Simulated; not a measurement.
## Li, response to strain

Base system: Li in the fcc (Cu type) structure (space group Fm-3m, No. 225; a = 4.324 Å; relaxed with 0.1 eV smearing). Axes: x, y, z lie along the cube axes.

Strains are applied to the cell and any free atomic positions relax; under biaxial strain the out-of-plane vector relaxes too.

Level of theory: DFT with PBEsol, PAW potentials and a 420 eV plane-wave cutoff, without spin-orbit coupling.

Notes on the quantities. energy relative to the base: free energy F.

| case | energy relative to the base | shortest interatomic distance |
|---|---|---|
| base | 0 meV/atom | 3.058 Å |
| biaxial strain −2.79 %, plane normal [110], relaxed out of plane | ? | ? |
| isotropic strain −0.87 % | +0.6 meV/atom | 3.031 Å |
| isotropic strain +2.18 % | +3.5 meV/atom | 3.124 Å |
| uniaxial strain ε_xx = +0.55 % | 0.0 meV/atom | 3.058 Å |
| uniaxial strain ε_yy = +0.94 % | +0.1 meV/atom | 3.058 Å |
| uniaxial strain ε_yy = +1.55 % | +0.2 meV/atom | 3.058 Å |

Q: Fill in the withheld entries from the trend.

A: 
- biaxial strain −2.79 %, plane normal [110], relaxed out of plane, energy relative to the base: +2.6 meV/atom
- biaxial strain −2.79 %, plane normal [110], relaxed out of plane, shortest interatomic distance: 2.972 Å

Whether these cells are dynamically stable was not tested. This is not the structure that Li has at room temperature and ambient pressure.
